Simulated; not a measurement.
**hcp Os: the defect C interstitial**

These are PBE, PAW (plane waves to 420 eV) values and carry that method's errors. Cell and caveats: 48-site cell; 4×4×4 shifted k-points; start: void with 4Os nearest; finite-size errors of tenths of an eV; the relaxation kept the symmetry of the starting site; relaxed from one start, so a lower configuration may exist; flagged in the runs: a host that isn't quite at rest in this cell.

Neighbours after relaxation, in Å: of the C atom: Os 1.86, Os 1.90, Os 1.91, Os 1.91, Os 2.84.

Formation energies E_f are those of the neutral cell. Chemical conditions: host crystal and elements as references (Δμ(C) = 0.00 eV; C taken from its element, since no compound that bounds it was computed at this level; only phases computed here count, gases as isolated molecules at 0 K). Reference phases: C: graphite.

The name describes the start; the neighbours show where the atoms ended.

```json
[
 {"charge": "0", "moment (μB)": "not spin-polarised", "largest move off a lattice site (Å)": "0.32", "E_f, host crystal and elements as references (eV)": "3.96"}
]
```

Flagged in the runs: a host that isn't quite at rest in this cell.
